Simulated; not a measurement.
The reference is LaAlO$_{3}$ in the cubic perovskite structure (space group Pm-3m, No. 221).

```xyz
5
Lattice="3.8121 0.0000 0.0000 0.0000 3.8121 0.0000 0.0000 0.0000 3.8121" Properties=species:S:1:pos:R:3 pbc="T T T"
La     1.9061     1.9061     1.9061
Al     0.0000     0.0000     0.0000
O      0.0000     1.9061     0.0000
O      1.9061     0.0000     0.0000
O      0.0000     0.0000     1.9061
```

Cartesian axes are those of the cell as printed.

Computed with PBE, without spin-orbit coupling, earlier PAW set.

Strains are applied to the cell and any free atomic positions relax; under biaxial strain the out-of-plane vector relaxes too.

One change was made to it. Results:

The energy increases by 66 meV/atom; the band gap shrinks by 0.19 eV (3.50 eV → 3.31 eV); the pressure goes from zero to -15.94 GPa.

Q: What was done to the base?
A. biaxial strain −4.74 %, plane normal [111], relaxed out of plane
B. isotropic strain +3.51 %
C. biaxial strain +1.87 %, plane normal [110], relaxed out of plane
D. biaxial strain −3.45 %, plane normal [001], relaxed out of plane

A: B, isotropic strain +3.51 %. For comparison, the energy relative to the base in the other runs: biaxial strain −4.74 %, plane normal [111], relaxed out of plane gives +77 meV/atom; biaxial strain −3.45 %, plane normal [001], relaxed out of plane gives +33 meV/atom; biaxial strain +1.87 %, plane normal [110], relaxed out of plane gives +9.8 meV/atom.

No phonon test of stability was made. Many cubic perovskites are stable only at high temperature; tilts and polar distortions were not tested.
